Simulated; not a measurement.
**Migration barriers: Pd vacancy in YPd3 (Pm-3m), neutral cell**

Defect: Pd vacancy in YPd3 (Pm-3m), neutral cell. All values below come from PBE, PAW (plane waves to 420 eV).

32-site cell at the relaxed PBE lattice, a 2×2×2 k-point mesh shifted by half a step, smearing 0.10 eV, spin-restricted, no finite-size correction. Static, classical nuclei. Forms of the defect that were not tried may lie lower.

Barriers: single points on a 4×4×4 k-point mesh shifted by half a step at the bands' geometries (they differ from the bands' own by up to 0.10 eV, and are uncertain by about as much).

| Route | Start site over the lowest site run (eV) | Hop (Å) | Forward barrier (eV) | Backward barrier (eV) | Neighbours at the start | Neighbours at the saddle | Saddle order | Forward, on the band's own sampling (eV) |
|---|---|---|---|---|---|---|---|---|
| one Pd atom jumps into the vacancy from a nearby Pd site | 0.00 | 2.94 | 0.80 | 0.80 | Pd at 2.90, 3 Pd at 2.91, 2 Pd at 2.92, Pd at 2.94; 2 Y at 2.90, 2 Y at 2.92 Å | 2 Pd at 2.64, 2 Pd at 2.78; 2 Y at 2.88 Å | not checked, on a symmetry element | 0.70 |

Paths come from climbing-image nudged elastic band runs.  A band can be held on a symmetry element, so unchecked saddle points there may be too high.
